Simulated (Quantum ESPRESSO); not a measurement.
Quantum ESPRESSO is run on ZrO2 (P4_2/nmc, 6 atoms in the cell), and the run fails. The aim is a self-consistent single point with DFT, PBE, plane waves, PseudoDojo standard norm-conserving (PBE) pseudopotentials.

The input file:

```fortran
&control
    calculation = 'scf',
    prefix = 'scf',
    outdir = './tmp/',
    pseudo_dir = './',
    tprnfor = .true.,
    tstress = .true.,
/
&system
    ibrav = 6,
    celldm(1) = 6.82986895,
    celldm(3) = 1.4513646270,
    nat = 6,
    ntyp = 2,
    ecutwfc = 85,
    occupations = 'smearing',
    smearing = 'gaussian',
    degauss = 0.00147,
/
&electrons
    conv_thr = 1.0e-11,
    mixing_beta = 0.7,
/
ATOMIC_SPECIES
Zr    91.2240  Zr.upf
O     15.9990  O
ATOMIC_POSITIONS crystal
Zr    0.00000000    0.00000000    0.00000000
Zr    0.50000000    0.50000000    0.50000000
O     0.00000000    0.50000000    0.30177000
O     0.00000000    0.50000000    0.80177000
O     0.50000000    0.00000000    0.19823000
O     0.50000000    0.00000000    0.69823000
K_POINTS automatic
6 6 4  0 0 0
```

Output (repeated stretches shortened):

```
 %%%%%%%%%%%%%%%%%%%%%%%%%%%%%%%%%%%%%%%%%%%%%%%%%%%%%%%%%%%%%%%%%%%%%%%%%%%%%%
     Error in routine readpp (1):
     file ./O not found
 %%%%%%%%%%%%%%%%%%%%%%%%%%%%%%%%%%%%%%%%%%%%%%%%%%%%%%%%%%%%%%%%%%%%%%%%%%%%%%

     stopping ...
```

Question: From the messages shown, name the fault and mend the input.

Answer: The fault is a potential or basis that cannot be found. The input names a file or set that is not where the program looks, or that does not exist under that name. To fix it, correct the name or place the file. The program stopped before any SCF iteration.

An input that runs soundly differs in these lines (not the only fix; some lines may just follow from the change or write a value another way):
```diff
-O     15.9990  O
+O     15.9990  O.upf
```

With that input, the run converged in 17 iterations: free energy E − TS -4566.6417 eV; top of the valence band (on the code's own zero) 10.98 eV; gap on the k-point mesh 4.03 eV; pressure 0.55 GPa; largest force (vector length) 0.073 eV/Å (DFT, PBE, plane waves, PseudoDojo standard norm-conserving (PBE) pseudopotentials).

On the sound input: the starting cell comes from a database of computed structures (which also holds hypothetical and non-ambient phases and stackings), without a prior relaxation at this level. Its lattice was rescaled by a random factor within 2.5 % of one.
